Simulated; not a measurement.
Si interstitial started as a split pair with Si in 6H silicon carbide (start: split with Si(h); 144-site cell, 2×2×1 shifted sampling). These are PBE, PAW (plane waves to 420 eV) values and carry that method's errors. Total energies of the localised charge states, counted from that of charge +2, and their image corrections (point charge with alignment); the host's valence-band maximum lies at 9.344 eV on the cells' energy zero and its gap is 2.01 eV.

```csv
charge,moment (μB),E − E(first) (eV),correction (eV)
+2,not spin-polarised,0.000,0.785
+1,1.0,11.986,0.283
0,not spin-polarised,22.718,0.000
```

Q: Derive the transition levels above the valence-band maximum and say which of them are thermodynamic.

A: A level is the Fermi energy at which two charges have equal formation energy: ε(q/q′) = [E(q′) + corr(q′) − E(q) − corr(q)] / (q − q′) − E_VBM.
ε(+2/+1) = [(11.986 + 0.283) − (0.000 + 0.785)] / 1 − 9.344 = 2.14 eV
ε(+1/0) = [(22.718 + 0.000) − (11.986 + 0.283)] / 1 − 9.344 = 1.11 eV
Charge +1 lies above the lower envelope where its neighbours cross, so the level that counts is ε(+2/0) = [(22.718 + 0.000) − (0.000 + 0.785)] / 2 − 9.344 = 1.62 eV.
Thermodynamic levels at least 0.1 eV inside the gap: (+2/0) at 1.62 eV. They hold to tenths of an eV in this cell. Charges with a result: +2, +1, 0, −1. Others weren't obtained, and one of them could lie lower, also by skipping a charge. At charge −1 the carrier sat in host band states, shallow at most. The geometries come from one start. Flagged in the runs: a doubtful potential alignment, a host whose relaxation on this sampling wasn't shown to rest.
